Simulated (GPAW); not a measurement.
Input and output of a self-consistent single point for a sheet of TiSe2 (3 atoms in the cell) (GPAW).

Computed with LDA (Perdew-Wang 92), GPAW PAW datasets LDA (gpaw-data 1.0.1) (plane waves; GPAW 25.7.0).

```
TiSe2
1.0
    3.61602     0.00000     0.00000
   -1.80801     3.13156     0.00000
    0.00000     0.00000    16.94002
Ti Se
1 2
Direct
  0.01878   0.00239   0.49714
  0.34352   0.64962   0.58734
  0.63770   0.34799   0.41552
```

Reference input (self-consistent single point, DFT PBE, plane waves, GPAW PAW datasets PBE (gpaw-data 1.0.1)): mode = pw; ecut = 850 eV; xc = PBE; kpts = 6 6 1; mesh shift (steps) = 0 0 0; occupations.name = methfessel-paxton; occupations.width = 0.05 eV; occupations.order = 0; nbands = -9; symmetry.symmorphic = false; symmetry.tolerance = 0.0005; maxiter = 120. This run's input differs from it in these lines:

```diff
@@ -14,3 +14,3 @@
 calc = GPAW(mode=PW(850),
-            xc='PBE',
+            xc='LDA',
             kpts={'size': (6, 6, 1), 'gamma': True},
```

Its files differ too (potentials: GPAW PAW datasets LDA (gpaw-data 1.0.1)).

The program printed (abridged):

```
     iter     time        total  log10-change:
                         energy   eigst   dens
iter:   1 --:--:--   -19.317912
iter:   2 --:--:--   -19.173742   -1.46  -1.18
iter:   3 --:--:--   -18.922177   -1.70  -1.22
iter:   4 --:--:--   -18.895518   -2.54  -1.38
iter:   5 --:--:--   -19.025790   -1.29  -1.43
iter:   6 --:--:--   -18.861783   -2.30  -1.51
iter:   7 --:--:--   -18.821095   -2.25  -1.79
iter:   8 --:--:--   -18.814708   -3.21  -2.11
iter:   9 --:--:--   -18.814144c  -3.64  -2.56
iter:  10 --:--:--   -18.814107c  -4.42  -2.74
iter:  11 --:--:--   -18.813928c  -4.09  -2.77
iter:  12 --:--:--   -18.813898c  -4.88  -3.26
iter:  13 --:--:--   -18.813894c  -5.29  -3.45
iter:  14 --:--:--   -18.813888c  -5.43  -3.50
iter:  15 --:--:--   -18.813886c  -5.59  -3.69
iter:  16 --:--:--   -18.813887c  -6.03  -4.09c
iter:  17 --:--:--   -18.813887c  -6.30  -4.13c
iter:  18 --:--:--   -18.813887c  -6.47  -4.16c
iter:  19 --:--:--   -18.813887c  -6.86  -4.31c
iter:  20 --:--:--   -18.813887c  -7.09  -4.41c
iter:  21 --:--:--   -18.813887c  -7.21  -4.45c
iter:  22 --:--:--   -18.813887c  -7.47c -4.50c
Converged after 22 iterations.

Dipole moment: (-1.275342, -0.135070, -0.029787) |e|*Ang

Energy contributions relative to reference atoms: (reference = -155208.296340)

Kinetic:        +24.219110
Potential:      -25.675716
External:        +0.000000
XC:             -17.398107
Entropy (-ST):   -0.001700
Local:           +0.041675
SIC:             +0.000000
--------------------------
Free energy:    -18.814737
Extrapolated:   -18.813887

Showing only first 2 kpts
 Kpt  Band  Eigenvalues  Occupancy
  0    10     -1.74003    1.95075
  0    11     -1.67924    1.19510
  0    12     -1.18960    0.00000
  0    13     -1.01631    0.00000

  1    10     -2.48278    2.00000
  1    11     -2.26327    2.00000
  1    12     -1.33750    0.00000
  1    13     -0.43592    0.00000

Fermi level: -1.67051

Gap: 0.016 eV
Transition (v -> c):
   [... lines left out ...]
Direct gap: 0.490 eV
Transition at: (s=0, k=0, n=11, [0.00, 0.00, 0.00])
Energy (eV): -18.813887

Forces in eV/Ang:
  0 Ti   -0.24069   -0.10474    0.97127
  1 Se   -0.50001    0.24301   -0.27990
  2 Se    0.74149   -0.13808   -0.69700

Stress tensor:
     0.011661    -0.003925     0.009325
    -0.003925     0.009595    -0.002929
     0.009325    -0.002929    -0.002610
Stress (GPa, Voigt): [ 1.8683  1.5373 -0.4181 -0.4692  1.494  -0.6289]
```

The run converged in 22 iterations. GPAW prints stress with tension positive. Against the reference run the largest force goes from 1.565 to 1.027 eV/Å.

The starting cell was generated: these elements placed on a structure prototype, without a prior relaxation; it need not be a known phase or ordering of this composition. Its atoms were displaced at random. Spin polarisation is off, so a magnetic state, if there is one, cannot be reached. Forces in this geometry exceed 1 eV/Å. The log's line on a gap gives a spacing of levels on this mesh, which the program prints for metals too.

Cost on one core of a shared machine: roughly 80 s.
